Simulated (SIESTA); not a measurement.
A relaxation of cell and atoms of CsCaH3 (Pm-3m, 5 atoms in the cell) with SIESTA.

Method of the run: LDA PW92, numerical atomic orbitals DZP, PseudoDojo LDA standard norm-conserving potentials (rewritten from UPF to PSML) (SIESTA).

The change in words: atoms on their sites; MeshCutoff: 300 Ry → 210 Ry; MD.TypeOfRun: default → CG; MD.Steps: default → 40; MD.MaxForceTol: default → 0.02 eV/Ang; MD.VariableCell: default → true; MD.MaxStressTol: default → 0.05 GPa. Reference geometry:
```
CELL_PARAMETERS angstrom
      4.59808     0.00000     0.00000
      0.00000     4.59808     0.00000
      0.00000     0.00000     4.59808
ATOMIC_POSITIONS crystal
  Cs 0.00000 0.00000 0.01087
  Ca 0.50000 0.50000 0.50000
  H  0.50000 0.00000 0.50000
  H  0.00000 0.50000 0.50000
  H  0.50000 0.50000 0.00000
```

Reference input (self-consistent single point, DFT, LDA PW92, numerical atomic orbitals DZP, PseudoDojo LDA standard norm-conserving potentials (rewritten from UPF to PSML)): XC.functional = LDA; XC.authors = PW92; potentials = PseudoDojo LDA standard; PAO.BasisSize = DZP; PAO.EnergyShift = 0.01 Ry; MeshCutoff = 300 Ry; kgrid.MonkhorstPack = 6 6 6; OccupationFunction = FD; ElectronicTemperature = 10 K; MaxSCFIterations = 150; SCF.Mixer.Method = Pulay; SCF.Mixer.Weight = 0.2. This run's input differs from it in these lines:

```diff
@@ -19,3 +19,3 @@
 %block AtomicCoordinatesAndAtomicSpecies
-     0.000000000    0.000000000    0.049999565  1
+     0.000000000    0.000000000    0.000000000  1
      2.299042000    2.299042000    2.299042000  2
@@ -30,3 +30,3 @@
 PAO.EnergyShift              0.01 Ry
-MeshCutoff                   300 Ry
+MeshCutoff                   210 Ry
 %block kgrid.MonkhorstPack
@@ -45,2 +45,7 @@
 Diag.ParallelOverK           true
+MD.TypeOfRun                 CG
+MD.Steps                     40
+MD.MaxForceTol               0.02 eV/Ang
+MD.VariableCell              true
+MD.MaxStressTol              0.05 GPa
 WriteForces                  true
```

The program printed (abridged):

```
        iscf     Eharris(eV)        E_KS(eV)     FreeEng(eV)     dDmax    Ef(eV) dHmax(eV)
   scf:    1    -1729.823605    -1735.115637    -1735.115637  1.445723 -2.928112  4.016562
   scf:    2    -1736.569524    -1735.870679    -1735.870679  0.081168 -3.469703  2.699539
   scf:    3    -1736.898934    -1736.500931    -1736.500931  0.229936 -4.667413  0.323096
   scf:    4    -1736.501956    -1736.501585    -1736.501585  0.010681 -4.897343  0.050357
   scf:    5    -1736.501864    -1736.501760    -1736.501760  0.006113 -4.899151  0.005296
   scf:    6    -1736.501764    -1736.501763    -1736.501763  0.000707 -4.899870  0.000907
   scf:    7    -1736.501763    -1736.501763    -1736.501763  0.000018 -4.900027  0.000968
SCF Convergence by DM+H criterion
max |DM_out - DM_in|         :     0.0000177857
max |H_out - H_in|      (eV) :     0.0009678753
SCF cycle converged after 7 iterations

Using DM_out to compute the final energy and forces

siesta: E_KS(eV) =            -1736.5018

siesta: E_KS - E_eggbox =     -1736.5018

siesta: Atomic forces (eV/Ang):
     1   -0.000000    0.000000    0.000000
     2    0.000000    0.000000    0.000000
     3   -0.000000   -0.000000   -0.000000
     4    0.000000   -0.000000   -0.000000
     5   -0.000000   -0.000000    0.000000
   Tot   -0.000000    0.000000    0.000000
   Max    0.000000
   Res    0.000000    sqrt( Sum f_i^2 / 3N )
   Max    0.000000    constrained

Stress tensor Voigt[x,y,z,yz,xz,xy] (kbar):       -1.86       -1.86       -1.86       -0.00       -0.00       -0.00
   [... lines left out ...]
siesta: Pressure (static):          1.85832665  kBar
siesta: Pressure (total):          1.85832665  kBar
No target stress found, assuming hydrostatic MD.TargetPressure.
Target stress (kBar)
outcell: Cell volume (Ang**3)        :    100.8223
        iscf     Eharris(eV)        E_KS(eV)     FreeEng(eV)     dDmax    Ef(eV) dHmax(eV)
siesta: Pressure (static):         -7.78843726  kBar
siesta: Pressure (total):         -7.78843726  kBar
outcell: Cell volume (Ang**3)        :     97.8826
        iscf     Eharris(eV)        E_KS(eV)     FreeEng(eV)     dDmax    Ef(eV) dHmax(eV)
   [... lines left out ...]
siesta:     0.000238    0.000000   -0.000000
siesta:     0.000000    0.000238    0.000000
siesta:    -0.000000    0.000000    0.000238

siesta: Cell volume =         97.882557 Ang**3

siesta: Pressure (static):
siesta:                Solid            Molecule  Units
siesta:          -0.00000259         -0.00000259  Ry/Bohr**3
siesta:          -0.00023813         -0.00023813  eV/Ang**3
siesta:          -0.38151886         -0.38151886  kBar
```

The run converged. 

Summary of the result:
| Property | Result |
|---|---|
| Free energy E − TS | -1736.5021 eV |
| Top of the valence band (on the code's own zero) | -6.54 eV |
| Gap on the k-point mesh | 4.08 eV |
| Pressure | -0.04 GPa |
| Final cell | a = 4.6086 Å, b = 4.6086 Å, c = 4.6086 Å, α = 90.00°, β = 90.00°, γ = 90.00° |
| Final volume per atom | 19.58 Å³ |
| Relaxation steps | 3 |

The starting cell comes from a database of computed structures (which also holds hypothetical and non-ambient phases and stackings), without a prior relaxation at this level. Its lattice was rescaled by up to half a per cent. Values carry the incompleteness of an atom-centred basis. The basis of the alkali or alkaline-earth atoms may lack their empty d shell, which can raise the gap.

Cost on one core of a shared machine: roughly 60 s.
